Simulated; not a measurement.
The reference is BeSe in the zinc blende structure (space group F-43m, No. 216; a = 5.178 Å). Axes: x, y, z lie along the cube axes.

Calculations: PBE (PAW, without spin-orbit coupling).

For the base:

The pressure is 0.01 GPa and the electron mass is 0.90 mₑ along k, 0.27 mₑ across (at X). The band gap is 2.67 eV.

Perturbation: uniaxial strain ε_zz = −2.50 %, all other strain components held at zero; the atoms relax in the strained cell.

How does this affect the pressure?

The pressure (mean of the normal stresses, compression positive) rises by 1.99 GPa to 2.00 GPa.

What does the calculation give for the energy relative to the base after the change?

The energy increases by 4.4 meV/atom.

Predict the new electron mass.

The electron mass changes from 0.90 mₑ along k, 0.27 mₑ across (at X) to 0.83 mₑ along k, 0.27 mₑ across (at X).

What happens to the band gap?

The band gap decreases by 0.255 eV (2.67 eV → 2.42 eV).

Effective masses come from finite differences of ±0.01 Å⁻¹. Along k means along the line from Γ to the band edge. No phonon test of stability was made.
